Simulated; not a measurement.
**Amorphous Si$_{24}$O$_{48}$Co**

A CHGNet melt-quench gave the starting glass, which DFT then relaxed. O atoms were pushed apart under 1.9 Å during the dynamics, to hinder bonds among them. The hot cell started wider than the set density and was brought back towards it in steps. It is the lowest in DFT energy of 2 quenches. It is a model cell: composition and starting density were chosen by hand, and all elements were melted together. No dispersion term was used.

Methods: PBE, scalar-relativistic without spin-orbit coupling; r2SCAN, scalar-relativistic without spin-orbit coupling; HSE06, scalar-relativistic without spin-orbit coupling. Geometry, pressure, stress and energy are those of the PBE run. Its sampling: a 2×2×2 Γ-centred mesh; Fermi-Dirac width 0.01 eV; collinear spin, started from moments on atoms; no Hubbard U, moments started parallel, and no other order was tried (at the end a net moment of 1.0 μB, with unpaired spins of both signs, a broken-symmetry state; no other order was tried). Other functionals are single points at the zone centre (r2SCAN at 500 eV; exact exchange cut at the cell's faces), free to take moments where seeds were set. In the spin-polarised cell the level spacing at the Fermi energy can part levels of unlike spin. At PBE the levels at the filled edge of the gap are localised (band-tail or defect states).

```yaml
number_of_atoms_in_the_cell: 73
Density (volume relaxed, without dispersion): 2.37 g/cm³
volume_per_atom: 14.40 Å^3
Pressure on a 2×2×2 Γ-centred mesh: -0.05 GPa
Largest force and stress component on that mesh (the relaxation ran on the zone centre alone): 0.16 eV/Å and 0.1 GPa
Level spacing at the Fermi energy on a 2×2×2 Γ-centred mesh (PBE): 0.89 eV
Level spacing at the Fermi energy at the zone centre (PBE): 0.98 eV
Level spacing at the Fermi energy at the zone centre (r2SCAN): 1.36 eV
Level spacing at the Fermi energy at the zone centre (HSE06): 1.85 eV
net_moment: 1.00 μB (unpaired spins of both signs, a broken-symmetry state)
```

Bonds are counted up to Si-Si 2.60 Å, Si-O 1.90 Å, Si-Co 2.61 Å, O-O 1.58 Å, O-Co 2.30 Å, Co-Co 2.77 Å. Two cations that share two anions don't count as bonded, nor two that share one unless they lie closer than Si-Si 2.38 Å, Si-Co 2.54 Å, Co-Co 2.70 Å.

* **Mean coordination of Si by anions**: 4.00 (24 with 4); 1 close contacts or bonds to cations besides
* **Mean coordination of O**: 2.06 (45 with 2, 3 with 3)
* **Mean coordination of Co by anions**: 3.00 (1 with 3); 1 close contacts or bonds to cations besides
* **Mean Si-O bond**: 1.643 Å (spread 0.021 Å, 96 counted)
* **Mean O-Co bond**: 2.075 Å (spread 0.131 Å, 3 counted)

Its density started from a set value of 2.27 g/cm³. Cooling (nominally 480 K/ps over its main leg) ran many orders faster than in experiment, which tends to leave more defects and strain. A cell of this size samples the disorder only roughly. Volume and shape were free in the relaxation. On a 2×2×2 Γ-centred mesh force components of up to 0.16 eV/Å stay, since the relaxation ran on the zone centre alone.
